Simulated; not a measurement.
Consider Li in the bcc (W type) structure (space group Im-3m, No. 229; a = 3.4345 Å).

The other end (x = 1) is Na in the bcc (W type) structure (space group Im-3m, No. 229): 36.25 Å³/atom, gap zero.

Computed with DFT with PBEsol, PAW potentials and a 420 eV plane-wave cutoff, without spin-orbit coupling, earlier PAW set.

Base values:

```
Item                             Value
-----------------------------  -------
Shortest interatomic distance  2.974 Å
```

It is then changed as follows: Na replaces 50.0 % of the Li, ordered in a cell of 4 atoms (starting symmetry P2_1/m) and fully relaxed.

Starting cell:

```yaml
crystal:
  lattice:
    - [-1.91867, 1.91867, 1.91867]
    - [3.83734, 3.83734, 0.00000]
    - [-1.91867, 1.91867, -5.75601]
  atoms:
    - { symbol: Li, position: [0.00000, 0.00000, 0.00000] }
    - { symbol: Na, position: [0.50000, 0.00000, 0.50000] }
    - { symbol: Na, position: [0.25000, 0.50000, 0.75000] }
    - { symbol: Li, position: [0.75000, 0.50000, 0.25000] }
```

Q: Predict the new mixing energy.

A: The mixing energy is +0.05 eV/atom (to 0.01 eV only: unlike meshes or grids).

Q: Estimate the effect on the shortest interatomic distance.

A: The shortest interatomic distance rises by 0.1644 Å to 3.139 Å.

Q: Predict the new deviation of the volume from the linear.

A: The deviation of the volume from the linear (Vegard-type) interpolation is -0.3 %.

These are small ordered cells, not random alloys; other orderings at the same x differ. No phonon test of stability was made.
